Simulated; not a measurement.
Take Li₂S in the anti-fluorite structure (space group Fm-3m, No. 225; a = 5.655 Å) as the base. Axes: x, y, z lie along the cube axes.

Method: PBEsol (plane waves to 420 eV, PAW, without spin-orbit coupling).

It is then changed as follows: a pure shear with ε_xy = ε_yx = 0.0057; the atoms relax in the strained cell.

Predict the stress tensor and what it implies for the stiffness.

Stress of the strained cell less that of the base (GPa, compression positive):
```
   0.00   -0.40    0.00
  -0.40    0.00    0.00
   0.00    0.00    0.00
```

Then −Δσ/γ with γ = 2ε = 0.0114 gives relaxed-ion elastic constants: C66 ≈ 35 GPa.

No phonon test of stability was made.

The program is a quantum-chemistry and plane-wave code.
